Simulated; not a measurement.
**SnO under a change: uniaxial strain ε_zz = +2.40 %**

Take SnO (space group P4/nmm, No. 129; a = 3.837 Å, c = 4.759 Å; layered, stacked along the Cartesian z axis) as the base. Axes: x, y, z lie along a, b, c of the conventional cell.

The change: uniaxial strain ε_zz = +2.40 %, all other strain components held at zero; the atoms relax in the strained cell.

Level of theory: Kohn–Sham DFT with the PBE-D3(BJ) functional, run with PAW and 420 eV plane waves, without spin-orbit coupling. k-mesh 12×12×10 (Γ-centred); smearing 0.05 eV (Fermi–Dirac).

| quantity | base | changed | shift |
|---|---|---|---|
| volume per atom | 17.52 Å³ | 17.94 Å³ | +0.42 Å³ |
| space group | P4/nmm (No. 129) | P4/nmm (No. 129) | – |
| shortest interatomic distance | 2.241 Å | 2.244 Å | +0.0024 Å |
| energy relative to the base (free energy F) | 0 meV/atom | +1.2 meV/atom | +1.2 meV/atom |
| band gap (changed cell: indirect, from near Γ to M; the smallest direct gap is 2.0 eV) | zero | 0.11 eV | – |
| stress (xx, yy, zz, yz, xz, xy; compression positive) (rough) | – | (-0.3, -0.3, -0.8, 0.0, 0.0, 0.0) GPa | – |

Without a gap, meshes like the base's 12×12×10 leave anisotropic stresses uncertain by several tenths of a GPa, and small strain energies with them. Stability against distortions was not tested. All final runs are without spin polarisation. A zero or small gap of SnO can be the functional's error rather than a property of the material.
